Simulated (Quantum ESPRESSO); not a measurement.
# A self-consistent single point of LiPd (P-6m2, 2 atoms in the cell) with Quantum ESPRESSO

Level of theory: LDA (PZ), GBRV 1.5 ultrasoft (LDA) pseudopotentials (plane waves; Quantum ESPRESSO).

Input as run:

```fortran
&CONTROL
   calculation = 'scf'
   outdir = './tmp'
   pseudo_dir = './'
   tprnfor = .true.
   tstress = .true.
/
&SYSTEM
   ibrav = 0
   nat = 2
   ntyp = 2
   ecutwfc = 40
   ecutrho = 320
   occupations = 'smearing'
   smearing = 'marzari-vanderbilt'
   degauss = 0.0073499
/
&ELECTRONS
   conv_thr = 1e-10
   mixing_beta = 0.7
/
ATOMIC_SPECIES
Pd   106.4200  pd_lda_v1.4.uspp.F.UPF
Li     6.9400  li_lda_v1.4.uspp.F.UPF
ATOMIC_POSITIONS {angstrom}
Pd    0.0000000000    0.0000000000    2.1390735000
Li    1.3921434211    0.8037543789    0.0000000000
K_POINTS {automatic}
14 14 8  0 0 0
CELL_PARAMETERS {angstrom}
   2.7842868421     0.0000000000     0.0000000000
  -1.3921434211     2.4112631367     0.0000000000
   0.0000000000     0.0000000000     4.2781470000
```

Output, abridged:

```
     Message from routine setup:
     using ibrav=0 with symmetry is DISCOURAGED, use correct ibrav instead
     G-vector sticks info
     --------------------
     sticks:   dense  smooth     PW     G-vecs:    dense   smooth      PW
     Sum         595     313     97                18701     6669    1183

     bravais-lattice index     =            0
     lattice parameter (alat)  =       5.2615  a.u.
     unit-cell volume          =     193.8255 (a.u.)^3
     number of atoms/cell      =            2
     number of atomic types    =            2
     number of electrons       =        19.00
     number of Kohn-Sham states=           14
     kinetic-energy cutoff     =      40.0000  Ry
     charge density cutoff     =     320.0000  Ry
     scf convergence threshold =      1.0E-10
     mixing beta               =       0.7000
     number of iterations used =            8  plain     mixing
     Exchange-correlation=  SLA  PZ   NOGX NOGC
                           (   1   1   0   0   0   0   0)

     crystal axes: (cart. coord. in units of alat)
               a(1) = (   1.000000   0.000000   0.000000 )
               a(2) = (  -0.500000   0.866025   0.000000 )
               a(3) = (   0.000000   0.000000   1.536532 )

     reciprocal axes: (cart. coord. in units 2 pi/alat)
               b(1) = (  1.000000  0.577350 -0.000000 )
               b(2) = (  0.000000  1.154701  0.000000 )
               b(3) = (  0.000000 -0.000000  0.650816 )

     ./pd_lda_v1.4.uspp.F.UPF
     Pseudo is Ultrasoft + core correction, Zval = 16.0
     Using radial grid of  887 points,  6 beta functions with:
     Q(r) pseudized with  8 coefficients,  rinner =    1.130   1.130   1.130
                                                       1.130   1.130

     ./li_lda_v1.4.uspp.F.UPF
     Pseudo is Ultrasoft, Zval =  3.0
     Using radial grid of  751 points,  5 beta functions with:
     Q(r) pseudized with 10 coefficients,  rinner =    1.150   1.150   1.150

     atomic species   valence    mass     pseudopotential
     Pd               16.00   106.42000     Pd( 1.00)
     Li                3.00     6.94000     Li( 1.00)

     12 Sym. Ops. (no inversion) found

   Cartesian axes

     site n.     atom                  positions (alat units)
         1        Pd     tau(   1) = (   0.0000000   0.0000000   0.7682662  )
         2        Li     tau(   2) = (   0.5000000   0.2886751   0.0000000  )

     number of k points=   120  Marzari-Vanderbilt smearing, width (Ry)=  0.0073

     Number of k-points >= 100: set verbosity='high' to print them.

     Dense  grid:    18701 G-vectors     FFT dimensions: (  30,  30,  48)

     Smooth grid:     6669 G-vectors     FFT dimensions: (  24,  24,  36)

     Initial potential from superposition of free atoms

     starting charge      18.0492, renormalised to      19.0000

     negative rho (up, down):  7.589E-02 0.000E+00

     Self-consistent Calculation

     iteration #  1     ecut=    40.00 Ry     beta= 0.70
     Davidson diagonalization with overlap
     ethr =  1.00E-02,  avg # of iterations =  2.7

     negative rho (up, down):  7.081E-02 0.000E+00

     total energy              =    -207.73592557 Ry
     estimated scf accuracy    <       8.56434513 Ry

     iteration #  2     ecut=    40.00 Ry     beta= 0.70
     Davidson diagonalization with overlap
     ethr =  1.00E-02,  avg # of iterations =  3.2

     negative rho (up, down):  7.515E-02 0.000E+00

     total energy              =    -212.72063976 Ry
     estimated scf accuracy    <      11.48315948 Ry

     iteration #  3     ecut=    40.00 Ry     beta= 0.70
     Davidson diagonalization with overlap
     ethr =  1.00E-02,  avg # of iterations =  2.1

     negative rho (up, down):  7.519E-02 0.000E+00

     total energy              =    -213.28183877 Ry
     estimated scf accuracy    <       1.56279184 Ry

   [... 8 blocks of this kind left out ...]

     iteration # 12     ecut=    40.00 Ry     beta= 0.70
     Davidson diagonalization with overlap
     ethr =  7.71E-11,  avg # of iterations =  1.2

     negative rho (up, down):  7.473E-02 0.000E+00

     total energy              =    -213.15275374 Ry
     estimated scf accuracy    <          3.9E-10 Ry

     iteration # 13     ecut=    40.00 Ry     beta= 0.70
     Davidson diagonalization with overlap
     ethr =  2.06E-12,  avg # of iterations =  1.6

     negative rho (up, down):  7.473E-02 0.000E+00

     End of self-consistent calculation

     Number of k-points >= 100: set verbosity='high' to print the bands.

     the Fermi energy is    10.2675 ev

!    total energy              =    -213.15275374 Ry
     estimated scf accuracy    <          4.7E-12 Ry
     smearing contrib. (-TS)   =       0.00006156 Ry
     internal energy E=F+TS    =    -213.15281531 Ry

     The total energy is F=E-TS. E is the sum of the following terms:
     one-electron contribution =    -103.15594202 Ry
     hartree contribution      =      60.34180280 Ry
     xc contribution           =     -34.35592037 Ry
     ewald contribution        =    -135.98275572 Ry

     convergence has been achieved in  13 iterations

     negative rho (up, down):  7.473E-02 0.000E+00

     Forces acting on atoms (cartesian axes, Ry/au):

     atom    1 type  1   force =     0.00000000    0.00000000    0.00000000
     atom    2 type  2   force =     0.00000000    0.00000000    0.00000000

     Total force =     0.000000     Total SCF correction =     0.000000

     negative rho (up, down):  7.473E-02 0.000E+00
          total   stress  (Ry/bohr**3)                   (kbar)     P=      -81.04
  -0.00055607  -0.00000000   0.00000000          -81.80       -0.00        0.00
  -0.00000000  -0.00055607   0.00000000           -0.00      -81.80        0.00
   0.00000000   0.00000000  -0.00054048            0.00        0.00      -79.51

   JOB DONE.
```

The run converged in 13 iterations.

The starting cell comes from a database of published, mostly measured structures (it also holds non-ambient and calculated ones), without a prior relaxation at this level. Its lattice was rescaled by a random factor within 2.5 % of one. Spin polarisation is off. With a pressure of about -8 GPa the cell is away from its equilibrium volume at this level.

Cost on one core of a shared machine: roughly 70 s.
